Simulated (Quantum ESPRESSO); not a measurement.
Input and output of a self-consistent single point for LiAl2FeO6 (C2/m, 10 atoms in the cell) (Quantum ESPRESSO).

Computed with LDA (PZ)+U, GBRV 1.5 ultrasoft (LDA) pseudopotentials (plane waves; Quantum ESPRESSO).

```
CELL_PARAMETERS angstrom
      2.45271    -4.26647     0.00000
      2.45271     4.26647     0.00000
     -1.75948     0.00000     5.02295
ATOMIC_POSITIONS crystal
  Li 0.50000 0.50000 0.50000
  Al 0.33212 0.66788 0.00000
  Al 0.66788 0.33212 0.00000
  Fe 0.00000 0.00000 0.00000
  O  0.07592 0.40122 0.19609
  O  0.92408 0.59878 0.80391
  O  0.59878 0.92408 0.80391
  O  0.40122 0.07592 0.19609
  O  0.26497 0.26497 0.80456
  O  0.73503 0.73503 0.19544
```
Moments meant for the start (each program seeds them in its own way; μB, in the order of the atoms Li Al Al Fe O O O O O O): 0.0 0.0 0.0 4.0 0.0 0.0 0.0 0.0 0.0 0.0.

Reference input (self-consistent single point, DFT, LDA (PZ)+U, plane waves, GBRV 1.5 ultrasoft (LDA) pseudopotentials): ecutwfc = 50 Ry; ecutrho = 400 Ry; occupations = smearing; smearing = fermi-dirac; degauss = 0.00147 Ry; nspin = 2; K_POINTS = automatic 4 4 4 0 0 0; HUBBARD = atomic; U Fe-3d 5.3 eV; conv_thr = 1e-10 Ry; mixing_beta = 0.3. This run's input differs from it in these lines:

```diff
@@ -21,3 +21,3 @@
 &ELECTRONS
-    conv_thr = 1.0d-10
+    conv_thr = 7.3e-03
     mixing_beta = 0.3
```

Log, with long lists cut:

```
     Self-consistent Calculation

     iteration #  1     ecut=    50.00 Ry     beta= 0.30

     =================== HUBBARD OCCUPATIONS ===================
     ------------------------ ATOM    4 ------------------------
     Tr[ns(  4)] (up, down, total) =   4.35161  0.66549  5.01710
     Atomic magnetic moment for atom   4 =   3.68612
     SPIN  1
     eigenvalues:
       0.681  0.687  0.994  0.994  0.995
     SPIN  2
     eigenvalues:
       0.069  0.070  0.075  0.219  0.232

     Number of occupied Hubbard levels =    5.0171

     total energy              =    -471.46847655 Ry
     estimated scf accuracy    <       2.08439173 Ry

   [... lines left out ...]

     Magnetic moment per site  (integrated on atomic sphere of radius R)
     atom   1 (R=0.184)  charge=  2.1520  magn=  0.0011
     atom   2 (R=0.159)  charge=  0.4597  magn=  0.0085
     atom   3 (R=0.159)  charge=  0.4597  magn=  0.0085
     atom   4 (R=0.159)  charge= 12.7713  magn=  2.9682
     atom   5 (R=0.159)  charge=  5.2204  magn= -0.0458
     atom   6 (R=0.159)  charge=  5.2204  magn= -0.0458
     atom   7 (R=0.159)  charge=  5.2204  magn= -0.0458
     atom   8 (R=0.159)  charge=  5.2204  magn= -0.0458
     atom   9 (R=0.159)  charge=  5.2206  magn= -0.0408
     atom  10 (R=0.159)  charge=  5.2206  magn= -0.0408
     End of self-consistent calculation

     =================== HUBBARD OCCUPATIONS ===================
     ------------------------ ATOM    4 ------------------------
     Tr[ns(  4)] (up, down, total) =   4.66627  1.58150  6.24778
     Atomic magnetic moment for atom   4 =   3.08477
     SPIN  1
     eigenvalues:
       0.833  0.839  0.998  0.998  0.999
     SPIN  2
     eigenvalues:
       0.178  0.182  0.202  0.503  0.517

     Number of occupied Hubbard levels =    6.2478

     the Fermi energy is     4.9992 ev

!    total energy              =    -472.06039370 Ry
     estimated scf accuracy    <       0.00525694 Ry
     smearing contrib. (-TS)   =      -0.00000000 Ry
     internal energy E=F+TS    =    -472.06039370 Ry

     Hubbard energy            =       0.24066248 Ry

   [... lines left out ...]
     total magnetization       =     3.00 Bohr mag/cell
     absolute magnetization    =     3.95 Bohr mag/cell
     Total force =     0.054779     Total SCF correction =     0.062276
   [... lines left out ...]
     SCF correction compared to forces is large: reduce conv_thr to get better values

          total   stress  (Ry/bohr**3)                   (kbar)     P=       86.14
   0.00051487  -0.00000000  -0.00002041           75.74       -0.00       -3.00
   0.00000000   0.00052430   0.00000000            0.00       77.13        0.00
  -0.00002041   0.00000000   0.00071751           -3.00        0.00      105.55

   JOB DONE.
```

The run met its loose threshold of 7.3e-03 Ry in 6 iterations. Against the reference run the free energy goes up by 2.8 meV/atom, the pressure goes from -8.92 to 8.61 GPa, the largest force goes from 0.556 to 0.588 eV/Å, the gap on the mesh goes from 0.997 to 0.946 eV and the size of the net moment stays at 0.30 μB/atom. The full log also holds: “SCF correction compared to forces is large: reduce conv_thr to get better values”.

The starting cell comes from a database of computed structures (which also holds hypothetical and non-ambient phases and stackings), without a prior relaxation at this level. With one magnetic atom in the cell only a parallel order is possible. With U or open f shells several self-consistent states can exist. The positive pressure of this run is an artefact of the loose conv_thr. The tightly converged reference gives -8.92 GPa, so the cell is larger than its equilibrium volume at this level.

Cost on one core of a shared machine: roughly 2 min.
